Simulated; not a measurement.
A bare Nb wire along [100], 9 atoms a period, stretched and compressed along its axis from its relaxed period of 3.109 Å, atoms relaxed at each length.

Computed with PBE (plane waves to 420 eV, PAW). Mesh 1×1×20. No spin polarisation, so a magnetic state wasn't tested. One-dimensional cell, images about 11 Å apart. An idealised model, cut from the bulk lattice. Symmetry and one short period hold its shape; lower forms weren't sought. Values not marked SOC lack spin–orbit coupling. Buckling under compression is shut out by symmetry and the short period. Energies are free energies at a Fermi–Dirac width of 0.05 eV, from the unstrained cell.

```json
[
 {"strain (%)": "-3.0", "energy (meV a period)": "+104", "axial force (nN)": "-3.74"},
 {"strain (%)": "-1.5", "energy (meV a period)": "+25", "axial force (nN)": "-1.78"},
 {"strain (%)": "0.0", "energy (meV a period)": "0", "axial force (nN)": "+0.02"},
 {"strain (%)": "+1.5", "energy (meV a period)": "+23", "axial force (nN)": "+1.49"},
 {"strain (%)": "+3.0", "energy (meV a period)": "+86", "axial force (nN)": "+2.79"},
 {"strain (%)": "+6.0", "energy (meV a period)": "+308", "axial force (nN)": "+4.62"}
]
```

The slope of the force at zero strain is 110 nN.
